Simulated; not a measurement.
**What C on a Ta site (antisite) does to TaC**

Start from an 8-atom supercell of TaC in the rock salt structure (space group Fm-3m, No. 225; a = 4.462 Å) at its relaxed geometry.

The change: a neutral C on a Ta site (antisite), atoms relaxed at fixed cell, starting from a slightly rattled geometry.

Level of theory: plane-wave PAW DFT at the r2SCAN level (unnamed code 500 eV), no SOC. k-mesh 8×8×8 (Γ-centred); smearing 0.05 eV (Fermi–Dirac).

```yaml
pressure: -8.9 GPa (base -0.1 GPa)
largest_displacement_of_a_host_atom_from_its_site_in_the_perfect_cell: 0.45 Å
shift_of_the_substituted_atom_off_its_lattice_site: 0.88 Å
```

Cost of the whole job for the changed cell (relaxation, final SCF and bands): about 12 core-minutes (a rough figure).

The cell is small, so the values are those of an ordered compound at a high defect concentration; dilute-limit values will differ. The final runs are not spin-polarised. An odd electron count without spin: Ta3C5 and TaC. The defect cell is not spin-polarised.
